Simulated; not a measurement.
Start from Sr in the fcc (Cu type) structure (space group Fm-3m, No. 225; a = 5.923 Å).

One thing is altered: a fraction x = 0.333 of the Sr sites is given to Be, ordered in a cell of 3 atoms (starting symmetry Immm) and fully relaxed.

The other end (x = 1) is Be in the fcc (Cu type) structure (space group Fm-3m, No. 225; a hypothetical phase, not in the database extracts checked): 7.80 Å³/atom, gap zero; this end may not be an ambient phase.

Levels (PAW): PBEsol (420 eV, scalar-relativistic without spin-orbit coupling); r2SCAN (500 eV, no spin-orbit coupling).

The geometry is relaxed with PBEsol.

| Item | Value |
|---|---|
| PBEsol pressure | 0.0 GPa |

With r2SCAN at the same geometry, the pressure goes from zero to 1.4 GPa.

Single points use the geometry relaxed with PBEsol. Their cutoffs differ, which shifts pressures a little. These are small ordered cells, not random alloys; other orderings at the same x differ. Stability against distortions was not tested. Under x(Be) = 0.333, 3 atoms, Immm the cell changed shape so far that it is another structure: I4/mmm (No. 139), a = 3.787 Å, c = 13.932 Å, 33.30 Å³/atom. Both pressures are for this relaxed cell.
